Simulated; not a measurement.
## A computed series for Mg3Sb2: alloy series

Start from Mg3Sb2 (space group P-3m1, No. 164; a = 4.596 Å, c = 7.272 Å).

The other end (x = 1) is Mg₃Sn₂ (space group P-3m1, No. 164; a hypothetical phase, not in the database extracts checked): 26.51 Å³/atom, gap zero; this end may not be an ambient phase.

Sn replaces a fraction x of Sb; each row is one arrangement (x, atoms in the cell, starting space group or random), fully relaxed.

The values are results of PBE, scalar-relativistic without spin-orbit coupling, not measurements.

Notes on the quantities. deviation of the volume from the linear: Vegard-type) interpolation; mixing energy: to 0.01 eV only: unlike meshes or grids; against an end that may be hypothetical.

```csv
change,deviation of the volume from the linear,density,mixing energy
base,–,3.95 g/cm³,–
"x(Sn) = 0.25, 10 atoms, P3m1",___,3.92 g/cm³,+0.02 eV/atom
"x(Sn) = 0.25, 10 atoms, Pm",+0.3 %,3.92 g/cm³,+0.02 eV/atom
"x(Sn) = 0.25, 10 atoms, Cm",+0.2 %,3.93 g/cm³,+0.02 eV/atom
"x(Sn) = 0.5, 10 atoms, C2/m",-0.4 %,3.93 g/cm³,0.00 eV/atom
"x(Sn) = 0.5, 5 atoms, P3m1",+0.8 %,3.89 g/cm³,+0.03 eV/atom
"x(Sn) = 0.5, 10 atoms, P2_1/m",+0.8 %,3.89 g/cm³,0.00 eV/atom
"x(Sn) = 0.75, 10 atoms, P3m1",+0.5 %,3.88 g/cm³,+0.03 eV/atom
```

Task: Complete the table.

Result: 
- x(Sn) = 0.25, 10 atoms, P3m1, deviation of the volume from the linear: +0.4 %

Each cell is one ordered arrangement of few atoms, which overstates ordering effects compared with a random alloy. Spin-orbit coupling, missing from the scalar runs, can matter with Sb. Stability against distortions was not tested. All final runs are without spin polarisation. An odd electron count without spin: Mg6SnSb3, Mg3SnSb and Mg6Sn3Sb. A zero or small gap of Mg3Sb2 can be the functional's error rather than a property of the material.
